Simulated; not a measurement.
Consider InSb in the zinc blende structure (space group F-43m, No. 216; a = 6.519 Å). Axes: x, y, z lie along the cube axes.

Structures relaxed with PBEsol, without spin-orbit coupling.

Base:

Simulated powder pattern, Co Kα, λ = 1.79026 Å (kinematic, ideal powder, no thermal factors, no anomalous dispersion; the 8 strongest lines at most, above 2 %, up to 2θ = 90°):

| 2θ (°) | I/Imax (%) | hkl |
|---|---|---|
| 27.52 | 100 | (111) |
| 45.71 | 77 | (220) |
| 54.18 | 47 | (311) |
| 66.63 | 13 | (400) |
| 73.53 | 19 | (331) |
| 84.55 | 27 | (422) |

It is then changed as follows: biaxial strain +0.83 %, plane normal [111], relaxed out of plane (Cartesian); in-plane vectors clamped, the third vector and the atoms free.

Question: How do the reflections move or split?

Answer: 
Simulated powder pattern, Co Kα, λ = 1.79026 Å (kinematic, ideal powder, no thermal factors, no anomalous dispersion; the 8 strongest lines at most, above 2 %, up to 2θ = 90°):

```csv
2θ (°),I/Imax (%),hkl
27.33,100,(1 -1 1)
27.66,34,(111)
45.31,53,(2 -2 0)
45.74,51,(202)
53.73,16,(1 -3 1)
53.91,33,(3 -1 1)
66.35,17,(400)
84.00,18,(4 -2 2)
```

The indices refer to the base's conventional cell; one index is shown for lines that coincide. The space group is now R3m (No. 160).

Stability against distortions was not tested. The final runs are not spin-polarised.
